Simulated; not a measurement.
Base system: CdS in the wurtzite structure (space group P6_3mc, No. 186; a = 4.1643 Å, c = 6.7688 Å).

Calculations: unnamed code, r2SCAN, PAW, cutoff 500 eV, no spin-orbit coupling, earlier PAW set.

One change was made to it. Results:

```csv
quantity,base,after
band gap,1.63 eV,zero
shortest interatomic distance,4.809 bohr,4.980 bohr
```

Question: Which change produced these results?
A) S → Si
B) S → P
C) Cd → Cu
D) S → Pd

Answer: A, S → Si. For comparison, the shortest interatomic distance in the other runs: S → Pd gives 5.007 bohr; S → P gives 4.719 bohr; Cd → Cu gives 4.219 bohr.

Whether these cells are dynamically stable was not tested. As relaxed here, CdSi, CdPd, CdP and CuS are hypothetical phases, not in the database extracts checked. The final runs are not spin-polarised. CdSi (to P6_3/mmc), CdPd (to P6_3/mmc) and CdP changed shape or symmetry markedly on relaxing and may have left the parent's structure type.
